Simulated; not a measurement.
# By hand: energy change on adding 2 C to slab B from C (graphite)

This concerns the energy change on adding 2 C to slab B from C (graphite). Reaction: cell B + 2 C (graphite) → cell A. A negative value means that the right-hand side lies lower.

A: a slab of Ru (hcp, P6₃/mmc) cut along (0001), 9 atoms, hexagonal cell of 2.70 Å (6.3 Å²), symmetry P-6m2, 15.3 Å thick under 16 Å of vacuum, in-plane vectors held at the crystal's; planes from bottom to top: C | Ru × 7 | C; added, foreign or displaced atoms, above the top plane and below the bottom plane: two times C bound to 3 Ru at 1.93 Å; against B it holds 2 C more, on a cell with one atom a plane. Spin state of A with PBE: run without spin.

B: a slab of Ru (hcp, P6₃/mmc) cut along (0001), 7 atoms, hexagonal cell of 2.70 Å (6.3 Å²), symmetry P-6m2, 12.7 Å thick under 16 Å of vacuum, in-plane vectors held at the crystal's; planes from bottom to top: Ru × 7; all atoms within 0.5 Å of the crystal's sites, so no reconstruction; spin state with PBE: run without spin.

Setting: static, neutral cells (PAW) whose structures rest at the PBE+D3(BJ) level. The program runs with its default PAW set. Other levels take these structures. The lattices are those relaxed with PBE+D3(BJ), so at other levels the solids can be strained. A dispersion term (D3(BJ), or D4 for r2SCAN) was computed beside these levels and is taken off wherever the name lacks it. Cell A has symmetry P-6m2 and got no random move, so less symmetric positions, which may lie lower, weren't tried.

Total energies of the cells in eV, at zero smearing width. They compare only within one column; the weights balance every element.

```
cell                       atoms  weight        r2SCAN
-------------------------  -----  ------  ------------
A: Ru(0001) slab with 2 C      9      +1  -41732.45995
B: Ru(0001) slab               7      −1  -41232.70053
C (graphite)                   4    −1/2   -1006.66207
```

r2SCAN: (-41732.45995) − (-41232.70053) − 1/2 × (-1006.66207) = 3.572 eV.

What follows from the r2SCAN value: Per mole of the reaction as written, 3.572 eV × 96.485 = 344.6 kJ.
